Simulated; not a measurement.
Candidates (primitive cells; geometry: cell and atoms relaxed with PBEsol):
A. NaCNO (R3m), a = b = c = 5.4397 Å, α = β = γ = 38.84°
B. Ta$_{3}$N$_{5}$ (Cmcm), a = b = 5.463 Å, c = 10.237 Å, α = β = 90.00°, γ = 138.43°
C. AlN (P6_3mc), a = 3.1138 Å, b = 3.1138 Å, c = 4.9837 Å, α = 90.00°, β = 90.00°, γ = 120.00°

Task: Put the candidates in order of electron conductivity mass, lowest first, for PBEsol, rigid bands.

Result: C (0.31 mₑ), B (0.42 mₑ), A (0.66 mₑ)

Masses are for dilute carriers at 300 K, harmonic means over directions unless an axis is named. Spin-orbit coupling is left out.

Formula and space group known from diffraction (Crystallography Open Database), not checked to be the room-temperature form: NaCNO (R3m), Ta3N5 (Cmcm). The missing spin-orbit coupling matters most for Ta3N5 (Cmcm).
